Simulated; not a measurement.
Energy of zinc-blende SrO (model structure) less that of rock-salt SrO, by level of theory

No measured value is used here.

```csv
level (code),value (meV/atom)
LDA,218
PBE,144
PBEsol,183
r²SCAN,211
HSE06,171
PBE0,175
```

Values are at the level's own relaxed cell; PBE0 at the r²SCAN cell. The program's density-functional and Hartree–Fock values are scalar-relativistic unless marked +SOC, with PAW data made under PBE.

A model structure was made by putting elements into a prototype or built by hand; it is no filed structure, need not be a known phase, and can be a saddle point held by its symmetry.

The program is a first-principles code.
